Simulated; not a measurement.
Worked example: self-consistent single point of a (111) slab of Tc (cut from a parent of space group no. 194; 14 atoms in the cell).

Computed with PBE-D3BJ, PAW files (plane waves).

```xyz
14
Lattice="4.7935 0.0000 0.0000 2.3967 4.6550 0.0000 0.0000 0.0000 18.4919" Properties=species:S:1:pos:R:3 pbc="T T T"
Tc     3.9525     1.5329     5.0000
Tc     2.3547     3.6547     5.6533
Tc     1.5558     1.1215     6.3065
Tc     4.7514     3.2434     6.9597
Tc     3.9525     0.7102     7.6129
Tc     2.3547     2.8320     8.2661
Tc     1.5558     0.2989     8.9193
Tc     4.7514     2.4207     9.5726
Tc     6.3492     4.5425    10.2258
Tc     2.3547     2.0094    10.8790
Tc     3.9525     4.1312    11.5322
Tc     4.7514     1.5980    12.1854
Tc     6.3492     3.7198    12.8387
Tc     2.3547     1.1867    13.4919
```

Reference input (self-consistent single point, DFT, PBE, plane waves, PAW files): basis.ecutwfc = 36.7 Ry; kpoints.mp_grid.grid = 6 6 1; hamiltonian.xc = pbe; hamiltonian.pseudopotentials = {kind: paw} (the program's default PAW files); scf.occupations.method = cold; scf.occupations.width = 0.01 Ry; efield.axis = 3; efield.dipole_correction = true. This run's input differs from it in these lines:

```diff
@@ -26,2 +26,3 @@
   xc: pbe
+  dispersion: d3bj
   pseudopotentials: { paw: { folder: ./paw }, kind: paw }
```

Log, with long lists cut:

```
SCF iter   1: F=—  HF=-75581.931034 eV  |F-HF|=—  |Δ(HF+E_count)|=         —  Δρ=6.27e-2  dr2=2.00e2  ethr=3.10e-3  p=0.000 e·Å  D=2.08e-8 V/Å  ΔV_dip=-0.00 eV  dr2_dipole=4.11e-7  V_vac-E_F(+/−)=8.66/8.67 eV  ⟨swp⟩=8.0  Hψ=11555  notcnv=0
all-band conjugate gradients solve this SCF's bands
efield: sawtooth ramp at fractional position 0.9500 (placed from the atoms, in the widest stretch of the axis that holds none …
   [... lines left out ...]
SCF 1 converged in 10 iterations: F = -75570.594040 eV  dr2 = 4.11e-8
Stability not checked (fill_not_monotonic)
Free energy (F): -75570.594040 eV
Internal energy: -75570.596099 eV  (E = F + TS)
E sigma→0 (E₀):  -75570.594726 eV
Entropy (-TS):   0.002059 eV (0.147 meV/atom)
Fermi energy:    8.929464 eV
Dipole field:    D = -0.000006 V/Å  (p = -0.000015 e·Å, saw-weighted, corrected)
Work function:   Φ+ = withheld (plateau slope 3.9e-2 eV/Å)   Φ− = withheld (plateau slope 2.6e-2 eV/Å)
Levels:          The Fermi level and band energies are counted from a zero that moves with the ramp; work functions are not
   [... lines left out ...]
  atom   8  Tc    -0.05948531    -0.19672826     0.02741891
  atom   9  Tc     0.16015982     0.20063081     0.62127177
  atom  10  Tc    -0.28164852    -0.10374425     0.42460111
  atom  11  Tc     0.55737816     0.43577464     0.83368597
  atom  12  Tc    -0.59432766    -0.28364081     0.50077874
  atom  13  Tc    -0.38002634    -0.39088578    -1.05487022
  atom  14  Tc     0.53673867     0.14277211    -2.29647537
```

The run converged in 10 iterations. Against the reference run the largest force goes from 2.128 to 2.363 eV/Å.

The starting cell comes from a database of computed structures (which also holds hypothetical and non-ambient phases and stackings), without a prior relaxation at this level. The slab is cut from that crystal, and its faces are unrelaxed. Its lattice was rescaled in the plane by a random factor within 2.5 % of one. Spin polarisation is off. Forces in this geometry exceed 1 eV/Å. The cutoff lies below the one recommended for these files.

Cost on one core of a shared machine: roughly 80 s.

Keys are those of the program.
